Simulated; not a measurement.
Base system: ZrN in the rock salt structure (space group Fm-3m, No. 225; a = 4.587 Å; relaxed with 0.1 eV smearing). Axes: x, y, z lie along the cube axes.

The values are results of r2SCAN, PAW, 500 eV (no SOC), earlier PAW set, not measurements.

Modification: a pure shear with ε_xz = ε_zx = -0.0180; the atoms relax in the strained cell.

Q: Predict the stress tensor and what it implies for the stiffness.

A: Stress of the strained cell less that of the base (GPa, compression positive):
```
    0.1     0.0     4.6
    0.0     0.0     0.0
    4.6     0.0     0.1
```

Then −Δσ/γ with γ = 2ε = -0.0360 gives secant stiffness values (nonlinear terms included at this strain): C55 ≈ 129 GPa.

As a check, the harmonic strain energy −½ V₀ Δσ:ε is 6.3 meV/atom; the computed energy rise is 6.3 meV/atom.

Stability against distortions was not tested. All final runs are without spin polarisation.
